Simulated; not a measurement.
Starting structure for N on the 1x1 (101) surface of anatase TiO2 (cut with top plane O), one in a 2x1 cell, started at the site 'over Ti at depth 1.4 Å'.

Host crystal: anatase TiO2, with a band gap (PBE, scalar-relativistic without spin-orbit coupling).

```yaml
crystal:
  lattice:
    - [7.59752, 0.00000, 0.00000]
    - [1.89938, 5.20899, 0.00000]
    - [0.00000, 0.00000, 28.50000]
  atoms:
    - { symbol: O, position: [0.14089, 0.43645, 0.33526] }
    - { symbol: O, position: [0.64089, 0.43645, 0.33526] }
    - { symbol: Ti, position: [0.06428, 0.74287, 0.36727] }
    - { symbol: Ti, position: [0.56428, 0.74287, 0.36727] }
    - { symbol: O, position: [0.28898, 0.84409, 0.35911] }
    - { symbol: O, position: [0.78898, 0.84409, 0.35911] }
    - { symbol: O, position: [0.46828, 0.12690, 0.38395] }
    - { symbol: O, position: [0.96828, 0.12690, 0.38395] }
    - { symbol: Ti, position: [0.19890, 0.20438, 0.38398] }
    - { symbol: Ti, position: [0.69890, 0.20438, 0.38398] }
    - { symbol: O, position: [0.11103, 0.55589, 0.41952] }
    - { symbol: O, position: [0.61103, 0.55589, 0.41952] }
    - { symbol: O, position: [0.21927, 0.12291, 0.45736] }
    - { symbol: O, position: [0.71927, 0.12291, 0.45736] }
    - { symbol: Ti, position: [0.13521, 0.45918, 0.48977] }
    - { symbol: Ti, position: [0.63521, 0.45918, 0.48977] }
    - { symbol: O, position: [0.36508, 0.53967, 0.49123] }
    - { symbol: O, position: [0.86508, 0.53967, 0.49123] }
    - { symbol: O, position: [0.04246, 0.83018, 0.50877] }
    - { symbol: O, position: [0.54246, 0.83018, 0.50877] }
    - { symbol: Ti, position: [0.27233, 0.91067, 0.51023] }
    - { symbol: Ti, position: [0.77233, 0.91067, 0.51023] }
    - { symbol: O, position: [0.18826, 0.24694, 0.54264] }
    - { symbol: O, position: [0.68826, 0.24694, 0.54264] }
    - { symbol: O, position: [0.29651, 0.81396, 0.58048] }
    - { symbol: O, position: [0.79651, 0.81396, 0.58048] }
    - { symbol: Ti, position: [0.20863, 0.16547, 0.61602] }
    - { symbol: Ti, position: [0.70863, 0.16547, 0.61602] }
    - { symbol: O, position: [0.43926, 0.24295, 0.61605] }
    - { symbol: O, position: [0.93926, 0.24295, 0.61605] }
    - { symbol: O, position: [0.11856, 0.52576, 0.64089] }
    - { symbol: O, position: [0.61856, 0.52576, 0.64089] }
    - { symbol: Ti, position: [0.34325, 0.62698, 0.63273] }
    - { symbol: Ti, position: [0.84325, 0.62698, 0.63273] }
    - { symbol: O, position: [0.26665, 0.93341, 0.66474] }
    - { symbol: O, position: [0.76665, 0.93341, 0.66474] }
    - { symbol: N, position: [0.20863, 0.16547, 0.69913] }
```

All values below come from PBE (plane waves to 420 eV, PAW).

Set-up: 37 atoms, 9.4 Å thick at the start under the adsorbate (thin: gaps and levels are the slab's own); mesh 3x4x1; 0.01 eV smearing; dipole correction on; 14 atoms held, the rest relaxed; no symmetry held; spin-polarised, no spin-orbit, no U, no dispersion correction. Held atoms (counted from 1): 1, 2, 3, 4, 5, 6, 7, 8, 9, 10, 11, 12, 13, 14.

Q: Which atoms move most when this structure relaxes, how far, and what energy is gained?

A: the energy falls by 1.68 eV; the adsorbate paired with a surface O atom. The run ends with a moment of 1.0 μB a cell. At the end it is bonded to O + Ti. In PBE it is, or lies within 0.03 eV of, the lowest of the starts that converged. Moves over a fifth of the largest (Å, atoms counted from 1):

```tsv
atom	Δx	Δy	Δz
O35	0.02	-0.27	0.26
N37	0.06	-0.26	-0.25
Ti33	-0.02	-0.18	-0.06
O31	-0.01	0.06	-0.16
Ti27	-0.03	-0.11	0.11
O30	0.01	-0.12	0.06
Ti28	0.02	-0.08	-0.03
O32	0.00	-0.09	-0.04
O36	-0.03	-0.08	-0.02
O29	-0.01	-0.07	-0.03
```

Path of the relaxation:

```json
[
 {"step": "1", "E − E_final (eV)": "1.678", "largest force component (eV/Å)": "4.719"},
 {"step": "2", "E − E_final (eV)": "0.763", "largest force component (eV/Å)": "3.608"},
 {"step": "3", "E − E_final (eV)": "0.173", "largest force component (eV/Å)": "1.054"},
 {"step": "4", "E − E_final (eV)": "0.061", "largest force component (eV/Å)": "0.495"},
 {"step": "6", "E − E_final (eV)": "0.005", "largest force component (eV/Å)": "0.185"},
 {"step": "7", "E − E_final (eV)": "0.002", "largest force component (eV/Å)": "0.103"},
 {"step": "8", "E − E_final (eV)": "0.000", "largest force component (eV/Å)": "0.037"},
 {"step": "9", "E − E_final (eV)": "0.000", "largest force component (eV/Å)": "0.026"}
]
```
